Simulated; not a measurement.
ZrSe2: strain along the normal

ZrSe2 (1T layered, P-3m1, 24.290 Å³/atom at rest, c along z) under an equal strain ε in the (0001) plane with the normal axis free, as in a coherent film. PBE-D3(BJ) in a plane-wave DFT program (PAW, default set), 420 eV, 14×14×8 Γ-centred mesh, Fermi-Dirac smearing 0.05 eV; ions are relaxed within the symmetry of each cell.

Here s stands for strain and y for normal strain.

```
strain (%)  normal strain (%)
----------  -----------------
-1.50                    0.57
-1.00                    0.38
-0.50                    0.20
0.00                     0.00
0.50                    -0.17
1.00                    -0.36
1.50                    -0.56
3.00                        ?
```

**Question.** Fit y against s with a straight line, and predict the withheld value at s = 3.00.

**Answer.** Means: s 0, y 0.009. About the means, the sum of products is -2.6200 and the sum of squares of s is 7.0000; the slope is their ratio. Least squares gives y = 0.009 - 0.3743·s. Residuals (row less fit): 0.000, -0.003, 0.004, -0.009, 0.008, 0.005, -0.008; standard error 0.007 (degrees of freedom: 5). The slope, about -0.37, is the elastic response of the normal axis, −2C13/C33. At the withheld row, y = 0.009 - 0.3743 × 3.0 = -1.114%. The calculation gives -1.19%, 0.076% below the prediction (4.3 % of the range of y in the table, the withheld row included). The row lies outside the fitted rows, so this is an extrapolation. From the scatter of the fitted rows alone, a prediction at this place has a standard error of 0.011%, so the miss is 6.9 times that.

One order more, fitted to all 13 runs of the series, follows each within 0.02, so the miss is mostly the curvature of a smooth law, to which terms beyond the quadratic add, and not scatter. This level leaves no gap over 0.05 eV at strain -1.50, -1.00, -0.50, 0.00, 0.50, where the mesh may be coarse. Rows are the converged runs of the series near zero and its far end; series whose fitted rows scatter by over a few per cent of the range, as at a crossing or softening among them, aren't shown in this form. Most that stay on the fit to the last digits aren't either.
